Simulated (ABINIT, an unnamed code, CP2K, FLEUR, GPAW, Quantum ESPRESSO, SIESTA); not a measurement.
## TiS2 (P-3m1, 3 atoms in the cell) computed with different codes at matched settings

Self-consistent single point.

```
TiS2
1.0
    1.66988    -2.89231     0.00000
    1.66988     2.89231     0.00000
    0.00000     0.00000     5.58258
Ti S
1 2
Cartesian
  0.00000   0.00000   0.00000
  1.66988   0.96410   1.39565
  1.66988  -0.96410   4.18694
```

All programs got the same cell, k-point mesh and kind of occupations (in the unnamed code's words: kpoints.mp_grid.grid = 11 11 6; scf.occupations.method = fermi_dirac; scf.occupations.width = 0.1 eV); potentials, basis and cutoffs are each program's usual ones.

```tsv
code	model	pressure (GPa)	largest force (eV/Å)	k-points	cutoff
FLEUR	PBE, all-electron FLAPW (FLEUR), scalar-relativistic valence	–	0.618	84	Kmax 4 1/bohr
unnamed code	PBE, default PAW files	7.29	0.605	84	420 eV
SIESTA	GGA PBE, numerical atomic orbitals DZP, PseudoDojo PBE standard norm-conserving potentials (rewritten from UPF to PSML)	7.24	0.834	369	grid 350 Ry
Quantum ESPRESSO	PBE, SSSP 1.1.2 efficiency (PBE) pseudopotentials	7.25	0.602	84	50 Ry
CP2K	PBE, GPW, DZVP-MOLOPT-SR-GTH basis, GTH-PBE potentials (GTH_POTENTIALS)	6.72	0.590	364	grid 600 Ry
ABINIT	PBE, norm-conserving pseudopotentials (PseudoDojo nc-sr-05 PBE standard)	7.31	0.604	84	1143 eV
GPAW	PBE, GPAW PAW datasets PBE (gpaw-data 1.0.1)	7.60	0.652	84	800 eV
```

A dash marks a value that a program does not give, or that is left out as unsure.

The spread over the programs that give each value: pressure within 0.88 GPa; largest force within 0.244 eV/Å.

The starting cell has typed, rounded lattice constants, without a prior relaxation at this level. Its lattice was rescaled by a random factor within 2.5 % of one. On the unnamed code's run: Spin polarisation is off, so a magnetic state, if there is one, cannot be reached. In the base run, with a pressure of about 7 GPa the cell is away from its equilibrium volume at this level.

Problem. Why do the programs differ, and what cannot be compared?

Solution. Differences of this kind can come from the potentials, where these differ, and from what each basis and cutoff leave unconverged. The zero of total energies and Fermi levels follows the potentials and each program's conventions, so they are not compared here. SIESTA and CP2K use small atom-centred bases, whose incompleteness enters pressures, forces and empty levels differently from a plane-wave cutoff. FLEUR treats all electrons, but the usual bases taken here (sphere radii, linearisation, local orbitals, empty states) were not tested for convergence, so the values are no reference for the others. The unnamed code's pressure is given at a fixed set of plane waves, as the other plane-wave codes print theirs. The programs reduce the same mesh by symmetry to different extents, which changes the work and not the result.

Left out of this page: Elk (not drawn, or without a comparable value).

The unnamed code is a program for electronic structure.

Keys are those of the unnamed code.
